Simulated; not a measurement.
# TlF (Pbcm, No. 57)

Computed with HSE06 (PAW).

Numerical settings: plane-wave cutoff 460 eV, 6×4×4 k mesh (along the axes of the cell as run), Fermi–Dirac smearing 0.01 eV, scalar-relativistic PAW data made under PBE.

Cell: measured lattice: a = 6.096 Å, b = 5.489 Å, c = 5.183 Å, α = β = γ = 90.00°.

* **band gap**: 3.81 eV
* **smallest direct gap on the k points sampled**: 3.97 eV
* **Γ–Γ gap**: 5.34 eV

Note: cell and atoms aren't relaxed at this level (largest force component 0.03 eV/Å, pressure 1.2 GPa).

Spin–orbit coupling is not included; with these elements it can move the gap by several tenths of an eV or more.

Computed values are for the static lattice.

Cost on a shared machine: about 20 core-minutes (a rough figure).

The program is a quantum-chemistry and plane-wave code.
